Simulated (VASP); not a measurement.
**AlN: transverse stress against strain**

AlN (wurtzite, P6_3mc, 10.458 Å³/atom and stress up to 0.12 GPa in the relaxed cell, c along z) under a strain ε along a direction in the basal plane (axis x), the other axes held. PBEsol in VASP (plane waves, PAW), 600 eV, 12×12×6 Γ-centred mesh, Gaussian smearing 0.05 eV; ions are relaxed, or left where forces stay under 0.02 eV/Å, within the symmetry of each cell. Stress is positive for a compressed cell.

Here s stands for strain and y for stress zz.

```
strain (%)  stress zz (GPa)
----------  ---------------
-3.00                     ?
-1.50                  1.53
-1.00                  0.98
-0.50                  0.41
0.00                  -0.12
0.50                  -0.66
1.00                  -1.21
1.50                  -1.72
```

Q: Using a straight line, estimate the missing y at s = -3.00 from the other rows, showing the fit.

A: Means: s 0, y -0.113. About the means, the sum of products is -7.6000 and the sum of squares of s is 7.0000; the slope is their ratio. Least squares gives y = -0.113 - 1.0857·s. Residuals (row less fit): 0.014, 0.007, -0.020, -0.007, -0.004, -0.011, 0.022; standard error 0.016 (degrees of freedom: 5). The slope gives the elastic constant C13 = 108.6 ± 0.6 GPa (± standard error of the fit, which holds the terms cut off). At the withheld row, y = -0.113 - 1.0857 × (-3.0) = 3.144 GPa. The calculation gives 3.26 GPa, 0.116 GPa above the prediction (2.3 % of the range of y in the table). The row lies outside the fitted rows, so this is an extrapolation. From the scatter of the fitted rows alone, a prediction at this place has a standard error of 0.025 GPa, so the miss is 4.6 times that.

A polynomial of degree 2 through the 12 other runs of the series gives 3.26 there, so most of the miss is curvature that the fit leaves out. Rows are the converged runs of the series near zero and its far end, less any whose ions stayed unrelaxed beside relaxed ones; series whose fitted rows scatter by over a few per cent of the range, as at a crossing or softening among them, aren't shown in this form. Most that stay on the fit to the last digits aren't either.
